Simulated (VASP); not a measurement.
**Hf: stress against strain**

Hf (hcp, P6_3/mmc, 22.241 Å³/atom and stress up to 0.25 GPa in the relaxed cell, c along z) under a strain ε along c (axis z), the other axes held. r2SCAN in VASP (plane waves, PAW), 480 eV, 18×18×10 Γ-centred mesh, Methfessel-Paxton smearing 0.10 eV; ions are relaxed, or left where forces stay under 0.02 eV/Å, within the symmetry of each cell. Stress is positive for a compressed cell.

Here s stands for strain and y for stress zz.

```csv
strain (%),stress zz (GPa)
-3.00,?
-1.50,2.92
-1.00,1.82
-0.50,0.77
0.00,-0.25
0.50,-1.27
1.00,-2.29
1.50,-3.29
```

Taking a straight line for y over the 7 complete rows: Means: s 0, y -0.227. About the means, the sum of products is -14.445 and the sum of squares of s is 7.0000; the slope is their ratio. Least squares gives y = -0.227 - 2.0636·s. Residuals (row less fit): 0.052, -0.017, -0.035, -0.023, -0.011, 0.001, 0.032; standard error 0.034 (degrees of freedom: 5). The slope gives the elastic constant C33 = about 210 GPa.

### Question
What does the fit predict for y at s = -3.00, and how far is the calculated value from it?

### Answer
y = -0.227 - 2.0636 × (-3.0) = 5.964 GPa. The calculation gives 6.63 GPa, 0.666 GPa above the prediction (6.7 % of the range of y in the table). The row lies outside the fitted rows, so this is an extrapolation. From the scatter of the fitted rows alone, a prediction at this place has a standard error of 0.053 GPa, so the miss is 12.6 times that.

A polynomial of degree 2 through the 11 other runs of the series gives 6.47 there, so most of the miss is curvature that the fit leaves out. In a metal these values are sensitive to mesh and smearing; energies are taken to zero smearing, stresses follow the free energy. Rows are the converged runs of the series near zero and its far end, less any whose ions stayed unrelaxed beside relaxed ones; series whose fitted rows scatter by over a few per cent of the range, as at a crossing or softening among them, aren't shown in this form. Most that stay on the fit to the last digits aren't either.
